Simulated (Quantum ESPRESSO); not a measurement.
Quantum ESPRESSO is run on SiO2 (P4_12_12, 12 atoms in the cell), and the run fails. The aim is a self-consistent single point with DFT, PBEsol, plane waves, GBRV 1.5 ultrasoft (PBESOL) pseudopotentials.

Cell that was meant: a = 4.9053 Å, b = 4.9053 Å, c = 6.8126 Å, α = 90.00°, β = 90.00°, γ = 90.00°.

Part of the input:

```fortran
 smearing = 'gauss',
 degauss = 0.000734986,
/
ATOMIC_SPECIES
Si    28.0850  si_pbesol_v1.uspp.F.UPF
O     15.9990  o_pbesol_v1.2.uspp.F.UPF
ATOMIC_POSITIONS angstrom
```

The program printed (abridged):

```
     This program is part of the open-source Quantum ESPRESSO suite
     for quantum simulation of materials; please cite

 %%%%%%%%%%%%%%%%%%%%%%%%%%%%%%%%%%%%%%%%%%%%%%%%%%%%%%%%%%%%%%%%%%%%%%%%%%%%%%
     Error in routine  read_namelists (1):
      bad line in namelist &electrons: "5 5 4  0 0 0" (error could be in the previous line)
 %%%%%%%%%%%%%%%%%%%%%%%%%%%%%%%%%%%%%%%%%%%%%%%%%%%%%%%%%%%%%%%%%%%%%%%%%%%%%%

     stopping ...
```

From the messages shown, name the fault and mend the input.

The fault is a required namelist left out. The program reads the namelists in a fixed order, even empty ones. To fix it, add the namelist. The program stopped before any SCF iteration.

An input that runs soundly differs in these lines (not the only fix; some lines may just follow from the change or write a value another way):
```diff
+&electrons
+ conv_thr = 1e-10,
+/
```

With that input, the run converged in 12 iterations: free energy E − TS -4045.9397 eV; top of the valence band (on the code's own zero) 1.69 eV; gap on the k-point mesh 5.95 eV; pressure 13.16 GPa; largest force (vector length) 0.825 eV/Å (DFT, PBEsol, plane waves, GBRV 1.5 ultrasoft (PBESOL) pseudopotentials).

On the sound input: the starting cell comes from a database of computed structures (which also holds hypothetical and non-ambient phases and stackings), without a prior relaxation at this level. Its lattice was rescaled by a random factor within 2.5 % of one. With a pressure of about 13 GPa the cell is away from its equilibrium volume at this level.
